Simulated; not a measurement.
```yaml
crystal:
  lattice:
    - [4.06233, 0.00058, -0.08920]
    - [0.00281, 4.05923, 0.17163]
    - [-0.61294, 0.83874, 27.13467]
  atoms:
    - { symbol: As, position: [0.83784, 0.74816, 0.10138] }
    - { symbol: As, position: [0.90151, 0.63776, 0.31656] }
    - { symbol: As, position: [0.37003, 0.18938, 0.21029] }
    - { symbol: As, position: [0.95984, 0.53058, 0.53240] }
    - { symbol: As, position: [0.43573, 0.08498, 0.42294] }
    - { symbol: Ga, position: [0.85397, 0.21881, 0.15654] }
    - { symbol: Ga, position: [0.32465, 0.50920, 0.05838] }
    - { symbol: Ga, position: [0.91916, 0.11184, 0.36927] }
    - { symbol: Ga, position: [0.38536, 0.66362, 0.26307] }
    - { symbol: Ga, position: [0.20167, 0.00929, 0.57539] }
    - { symbol: Ga, position: [0.43560, 0.55893, 0.47573] }
    - { symbol: Ba, position: [0.69414, 0.47423, 0.65395] }
    - { symbol: O, position: [0.16432, 0.96923, 0.64619] }
    - { symbol: Ba, position: [0.73868, 0.40941, 0.80256] }
    - { symbol: Ti, position: [0.22704, 0.95594, 0.72801] }
    - { symbol: O, position: [0.68697, 0.93140, 0.72303] }
    - { symbol: O, position: [0.22080, 0.89830, 0.79614] }
    - { symbol: O, position: [0.19752, 0.42258, 0.72305] }
    - { symbol: Ba, position: [0.79469, 0.33611, 0.95362] }
    - { symbol: Ti, position: [0.27623, 0.88409, 0.88040] }
    - { symbol: O, position: [0.74001, 0.86024, 0.87553] }
    - { symbol: O, position: [0.26728, 0.83240, 0.94692] }
    - { symbol: O, position: [0.24729, 0.35408, 0.87505] }
```

The first 11 atoms are the substrate (GaAs-zb), the rest the film (BaTiO3-t).

These are PBE (plane waves to 420 eV, PAW) values and carry that method's errors. Scalar-relativistic, without spin–orbit coupling; PBE gaps are too small against experiment. Its k-point mesh 6×6×1, Fermi–Dirac width 0.05 eV.

Describe the bonding at the interfaces and give the slope of the mean potential energy in the substrate.

A periodic stack without vacuum, tetragonal BaTiO3 (1 0 0) on zinc-blende GaAs (0 0 1) (film strained to the substrate, faces as cut): substrate slab As5Ga6, film Ba3O7Ti2, surface cells [[1, 0], [1, 1]] and [[0, 1], [-1, 0]], film strained by -3.3 and +1.9 %, faces Ga/Ga and BaO/BaO as cut (like faces can put a slab off its formula).
| Property | Result |
|---|---|
| interface area | 16.5 Å² |
| period | 27.06 Å |
| gaps between the outermost planes at the two interfaces | 1.92 and 2.83 Å |
| Ba–Ga contacts across the interfaces within 1.22 times the sum of covalent radii | 6, mean 3.58 Å |
| As–Ba contacts across the interfaces within 1.22 times the sum of covalent radii | 1, mean 3.51 Å |
| Ga–O contacts across the interfaces within 1.22 times the sum of covalent radii | 1, mean 1.93 Å |
| spin-polarised check at this geometry | falls back to no moment |
| slope of the mean potential energy in the substrate | -3.2 MV/cm × e |
